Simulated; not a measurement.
System: rock-salt LuN. Method: r²SCAN (PAW).

Numerical settings: plane-wave cutoff 500 eV, 14×14×14 k mesh, Fermi–Dirac smearing 0.05 eV, scalar-relativistic PAW data made under PBE.

Cell (relaxed at this level):

Space group Fm-3m (No. 225); a = b = c = 4.737 Å, α = β = γ = 90.00°

```csv
atom,site,symmetry,x,y,z
Lu,4a,m-3m,0.0000,0.0000,0.0000
N,4b,m-3m,0.5000,0.5000,0.5000
```
(The calculation used a cell of 2 atoms; values per cell refer to that cell.)

Question: Give the computed band gap.

Answer: 
* **band gap**: 0.20 eV (on the SCF k mesh)

Spin–orbit coupling is not included.

Static lattice: no zero-point or thermal effects.
